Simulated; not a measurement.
# Variants of one calculation on CaSi3Ir (I4mm, 5 atoms in the cell)

```
CELL_PARAMETERS angstrom
     -2.09450     2.09450     4.94328
      2.09450    -2.09450     4.94328
      2.09450     2.09450    -4.94328
ATOMIC_POSITIONS crystal
  Ca 0.99997 0.99997 0.00000
  Si 0.40895 0.40895 0.00000
  Si 0.25904 0.75904 0.50000
  Si 0.75904 0.25904 0.50000
  Ir 0.64712 0.64712 0.00000
```

Base run A: LDA (PW92), default PAW files made with PBE, self-consistent single point.

Its settings: basis.ecutwfc = 420 eV; kpoints.mp_grid.grid = 12 12 12; kpoints.mp_grid.shift = 0.5 0.5 0.5; hamiltonian.xc = lda; hamiltonian.pseudopotentials = {kind: paw} (the program's default PAW files); scf.occupations.method = cold; scf.occupations.width = 0.2 eV.

The starting cell comes from a database of computed structures (which also holds hypothetical and non-ambient phases and stackings), without a prior relaxation at this level. Spin polarisation is off. In the base run, with a pressure of about -4 GPa the cell is away from its equilibrium volume at this level. The program's pressure includes its estimate of the finite-basis (Pulay) stress.

ΔF is the free energy per atom less that of run A. A dash stands where there is no value to compare (another energy zero or no entropy term, no result, no spin, no clean gap, or a mesh too coarse for one). Total energies depend on the potentials, the functional and any Hubbard or dispersion term, so they are compared only between runs that share all of them.

Runs:
- B: scf.occupations.width: 0.2 eV → 0.025 eV
- C: hamiltonian.xc: lda → pbesol; magnetization.noncollinear: default → true; magnetization.spin_orbit: default → true [PBEsol with spin-orbit coupling]
- D: scf.occupations.method: cold → fermi_dirac; scf.occupations.width: 0.2 eV → 0.3 eV
- E: scf.occupations.width: 0.2 eV → 0.3 eV
- F: scf.mixing.algorithm: default (the program chose MSR1) → broyden; scf.mixing.beta: default → 0.9
- G: scf.mixing.algorithm: default (the program chose MSR1) → anderson

```
run  ΔF (meV/atom)  pressure (GPa)  largest force (eV/Å)
---  -------------  --------------  --------------------
A             0.00           -4.44                 0.177
B            -0.51           -4.43                 0.164
C                –           -1.87                 0.105
D            -53.9           -3.98                 0.128
E             0.61           -4.44                 0.179
F             0.00           -4.44                 0.177
G             0.00           -4.44                 0.177
```

Run C against A: The pressure goes from -4.44 to -1.87 GPa and the largest force goes from 0.177 to 0.105 eV/Å.

Run B against A: The free energy is nearly the same (within 1 meV/atom), the pressure hardly changes (-4.44 to -4.43 GPa) and the largest force goes from 0.177 to 0.164 eV/Å.

Run D against A: The free energy goes down by 53.9 meV/atom, the pressure goes from -4.44 to -3.98 GPa and the largest force goes from 0.177 to 0.128 eV/Å.

Keys are those of the program.
